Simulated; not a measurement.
# Li(Nb,Ta)O3: Li8NbTa7O24

A 40-atom cell of Li(Nb,Ta)O3 started in the LiNbO3 type structure, site fractions Nb 0.125, Ta 0.875, short-range order -0.14 in the first shell of the mixed sites (0 is random, a negative value favours unlike neighbours), space group R3 at the end, an ordered arrangement that its symmetry holds.

The mixing enthalpy is taken against the end members in the LiNbO3 type type (which need not be the stable form of LiNbO3 and LiTaO3), relaxed in the same cell and mesh.

Levels used, each named beside its values: PBE (plane waves to 420 eV, PAW); PBE with spin-orbit coupling (plane waves to 420 eV, PAW). Geometries and values that name no level are of the first. Values not marked SOC have no spin–orbit coupling; the runs are not spin-polarised; PBE gaps are too small against experiment. Its k-point mesh 3×3×3, Fermi–Dirac width 0.01 eV.

```
Quantity                                                                                                Value
----------------------------------------------------------  -------------------------------------------------
volume per atom                                                                                      10.84 Å³
Li–Ta bonds                                                      3.212 Å on average, from 3.026 to 3.422 (49)
Li–O bonds                                                       2.186 Å on average, from 2.059 to 2.314 (48)
O–Ta bonds                                                       2.008 Å on average, from 1.903 to 2.119 (42)
Li–Nb bonds                                                       3.211 Å on average, from 3.046 to 3.388 (7)
mixing enthalpy per site of the mixed sublattice                                                        2 meV
departure of the mean lattice parameter from Vegard's line  under 0.15 %, inside the noise of the relaxations
PBE gap over the mesh and listed points off it                                                        3.66 eV
PBE+SOC gap over the mesh and listed points off it                                                    3.62 eV
```

```
CELL_PARAMETERS angstrom
      0.00000    -5.99449    -4.64543
     -5.19138     2.99725    -4.64543
      5.19138     2.99725    -4.64543
ATOMIC_POSITIONS crystal
  Li 0.77791 0.77744 0.27883
  Li 0.77883 0.27791 0.77744
  Li 0.28020 0.78020 0.78020
  Li 0.27744 0.27883 0.27791
  Li 0.27792 0.27747 0.77789
  Li 0.27789 0.77792 0.27747
  Li 0.77699 0.27699 0.27699
  Li 0.77747 0.77789 0.77792
  Ta 0.49442 0.49833 0.99567
  Ta 0.49567 0.99442 0.49833
  Ta 0.99521 0.49521 0.49521
  Ta 0.99833 0.99567 0.99442
  Ta 0.99508 0.99524 0.49521
  Ta 0.99521 0.49508 0.99524
  Nb 0.49879 0.99879 0.99879
  Ta 0.49524 0.49521 0.49508
  O  0.73559 0.03930 0.41764
  O  0.73552 0.54004 0.91828
  O  0.23572 0.04018 0.91653
  O  0.23572 0.53922 0.41788
  O  0.91788 0.73572 0.53922
  O  0.91764 0.23559 0.03930
  O  0.41653 0.73572 0.04018
  O  0.41828 0.23552 0.54004
  O  0.04004 0.91828 0.23552
  O  0.03922 0.41788 0.73572
  O  0.54018 0.91653 0.73572
  O  0.53930 0.41764 0.23559
  O  0.03945 0.23569 0.41811
  O  0.03929 0.73585 0.91830
  O  0.54089 0.23515 0.91760
  O  0.53898 0.73587 0.41739
  O  0.23585 0.91830 0.53929
  O  0.23587 0.41739 0.03898
  O  0.73515 0.91760 0.04089
  O  0.73569 0.41811 0.53945
  O  0.91739 0.03898 0.73587
  O  0.91811 0.53945 0.23569
  O  0.41760 0.04089 0.23515
  O  0.41830 0.53929 0.73585
```
